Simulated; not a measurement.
Worked example: self-consistent single point of graphite (C, C2/m, 2 atoms in the cell, flat layers) in the unnamed code.

Computed with LDA (PW92), default PAW files made with PBE (plane waves; the unnamed code).

The change in words: 1 x 1 x 1 supercell, one C atom moved by 0.02 angstrom along z. Reference geometry:
```
C
1.0
    2.12094    -1.22460     0.00000
    2.12094     1.22460     0.00000
   -1.37493     0.00000     3.49233
C
2
Direct
  0.83336   0.83336   0.00009
  0.16664   0.16664   0.99991
```

Reference input (self-consistent single point, DFT, LDA (PW92), plane waves, default PAW files made with PBE): basis.ecutwfc = 30.9 Ry; kpoints.mp_grid.grid = 12 12 7; hamiltonian.xc = lda; hamiltonian.pseudopotentials = {kind: paw} (the program's default PAW files); scf.occupations.method = fermi_dirac; scf.occupations.width = 0.0073 Ry. This run's input differs from it in these lines:

```diff
@@ -6,3 +6,3 @@
   atoms:
-    - { symbol: C, position: [0.833360, 0.833360, 0.000090] }
+    - { symbol: C, position: [0.835216, 0.835216, 0.005817] }
     - { symbol: C, position: [0.166640, 0.166640, 0.999910] }
```

Log, with long lists cut:

```
SCF iter   1: F=—  HF=-485.959155 eV  |F-HF|=—  |Δ(HF+E_count)|=         —  Δρ=5.90e-3  dr2=1.99e-3  ethr=1.77e-3  ⟨swp⟩=3.9  Hψ=14259  notcnv=0
all-band conjugate gradients solve this SCF's bands
preconditioner: auto → none
SCF iter   2: F=—  HF=-485.959069 eV  |F-HF|=—  |Δ(HF+E_count)|=   8.62e-5  Δρ=2.83e-3  dr2=4.64e-4  ethr=2.48e-5  ⟨swp⟩=1.7  Hψ=4736  notcnv=0
SCF iter   3: F=—  HF=-485.958977 eV  |F-HF|=—  |Δ(HF+E_count)|=   9.20e-5  Δρ=1.72e-4  dr2=6.30e-6  ethr=5.80e-6  ⟨swp⟩=1.1  Hψ=2269  notcnv=0
SCF iter   4: F=—  HF=-485.958974 eV  |F-HF|=—  |Δ(HF+E_count)|=   2.50e-6  Δρ=5.30e-5  dr2=5.04e-7  ethr=7.87e-8  ⟨swp⟩=2.3  Hψ=3303  notcnv=0
iter 5 did not close the SCF: its close was put off for the readings that it lacked (scf_convergence_deferred on its scf_iter line)
SCF iter   5: F=-485.958974 eV  HF=-485.958974 eV  |F-HF|=2.01e-9  |Δ(HF+E_count)|=   2.04e-7  Δρ=6.28e-6  dr2=4.97e-9  ethr=6.30e-9  ⟨swp⟩=2.6  Hψ=3333  notcnv=0
SCF iter   6: F=-485.958974 eV  HF=-485.958974 eV  |F-HF|=2.40e-11  |Δ(HF+E_count)|=   1.25e-9  Δρ=7.15e-7  dr2=5.69e-11  ethr=6.22e-11  ⟨swp⟩=2.0  Hψ=7200  notcnv=0
SCF 1 converged in 6 iterations: F = -485.958974 eV  dr2 = 5.69e-11
Free energy (F): -485.958974 eV
Internal energy: -485.957800 eV  (E = F + TS)
E sigma→0 (E₀):  -485.958387 eV
Entropy (-TS):   -0.001174 eV (-0.587 meV/atom)
Fermi energy:    6.398041 eV
--- Forces (eV/Å), atoms counted from 1 ---
  atom   1  C      0.00069630    -0.00000000    -0.33991290
  atom   2  C     -0.00069630     0.00000000     0.33991290
--- Stress (GPa, compression-positive) ---
       -1.918875      -0.000000      -0.035035
       -0.000000      -1.992618       0.000000
       -0.035035       0.000000      -1.235463
  P = ⅓ Tr σ = -1.7157 GPa (-17.157 kbar)
  The stress holds the Pulay correction. Without it, at fixed plane waves, as pw.x and ABINIT print it: P = -2.3960 GPa
```

The run converged in 6 iterations. Against the reference run the free energy goes up by 1.7 meV/atom, the pressure hardly changes (-1.68 to -1.72 GPa), the largest force goes from 0.009 to 0.340 eV/Å and the gap on the mesh goes from 0.488 to 0.515 eV. That is no true band gap: graphite is a semimetal, and the 12 x 12 x 7 mesh misses the points where its bands meet.

The starting cell comes from a database of computed structures (which also holds hypothetical and non-ambient phases and stackings), without a prior relaxation at this level. Its lattice was rescaled by up to half a per cent. For this run, on top of that: 1 x 1 x 1 supercell, one C atom moved by 0.02 angstrom along z. The unnamed code's pressure includes its estimate of the finite-basis (Pulay) stress. Without the estimate this run gives -2.40 GPa.

Keys are those of the unnamed code.
